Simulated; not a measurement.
Consider Li$_{2}$O in the anti-fluorite structure (space group Fm-3m, No. 225; a = 4.6261 Å). Axes: x, y, z lie along the cube axes.

All numbers come from PBE, PAW, 420 eV (no spin-orbit coupling).

A first run, uniaxial strain ε_xx = +0.46 %, gives secant values C11 ≈ 200 GPa and C12 ≈ 17 GPa from its stress. A second run applies biaxial strain +1.98 %, plane normal [001], relaxed out of plane.

Question: What does linear elasticity predict for −ε⊥/ε∥ in the second run, and what does the run give?

Answer: Linear elasticity: 2 C12/C11 = 0.17. The run gives 0.16; any difference comes from nonlinear terms at these strains and numerical noise.

Whether these cells are dynamically stable was not tested.
